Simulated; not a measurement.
KFe2Se2 (space group I4/mmm, No. 139; ferromagnetic; a cell from a computed database, its experimental status unchecked)

```yaml
crystal:
  lattice:
    - [-1.83816, 1.83816, 7.32173]
    - [1.83816, -1.83816, 7.32173]
    - [1.83816, 1.83816, -7.32173]
  atoms:
    - { symbol: K, position: [0.00000, 0.00000, 0.00000] }
    - { symbol: Fe, position: [0.75000, 0.25000, 0.50000] }
    - { symbol: Fe, position: [0.25000, 0.75000, 0.50000] }
    - { symbol: Se, position: [0.63995, 0.63995, 0.00000] }
    - { symbol: Se, position: [0.36005, 0.36005, 0.00000] }
```

Computed with PBEsol, no spin-orbit coupling. Γ-centred 16×16×16 mesh, Fermi–Dirac width 0.05 eV.

| Property | Value |
|---|---|
| Volume per atom | 19.79 Å³ |
| Density | 5.18 g/cm³ |
| Band gap | zero |
| Magnetic state | ferromagnetic |
| Total energy | -4252.907 eV/atom (σ→0; compares only within this code and set-up) |

The magnetic state is the one reached from the starting moments; the real material's order can differ, and small cells can't hold many antiferromagnetic ones. Whether these cells are dynamically stable was not tested.
